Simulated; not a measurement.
The starting structures come from a database of crystals and need not be the phases stable at ambient conditions.

Evanescent states of Li$_{2}$Te (Fm-3m, anti-fluorite, 3 atoms a cell, 23.0 Å³ an atom) along the normal of (110)

All values below come from r2SCAN (plane waves, PAW).

The gap is the functional's own, uncorrected, and κ follows it; spin-orbit coupling is left out. Mid-gap means the computed energy nearest the middle.

Energies count from the valence-band top; κ is the least over a 8×6 mesh across the current.

```tsv
E (eV)	κ (1/Å)	where
0.07	0.066	Γ
0.23	0.112	Γ
0.38	0.140	Γ
0.53	0.161	Γ
0.68	0.177	Γ
0.82	___	Γ
0.97	___	Γ
1.12	___	Γ
1.27	___	Γ
1.43	___	Γ
1.57	___	Γ
1.73	___	Γ
1.88	___	Γ
2.02	___	Γ
2.17	___	Γ
2.33	0.196	Γ
2.48	0.175	Γ
2.62	0.148	Γ
2.77	0.110	Γ
2.92	0.038	Γ
```

Q: What belongs in the gaps?

A: 
- 0.82, κ (1/Å): 0.190
- 0.97, κ (1/Å): 0.201
- 1.12, κ (1/Å): 0.209
- 1.27, κ (1/Å): 0.215
- 1.43, κ (1/Å): 0.220
- 1.57, κ (1/Å): 0.224
- 1.73, κ (1/Å): 0.226
- 1.88, κ (1/Å): 0.227
- 2.02, κ (1/Å): 0.226
- 2.17, κ (1/Å): 0.213
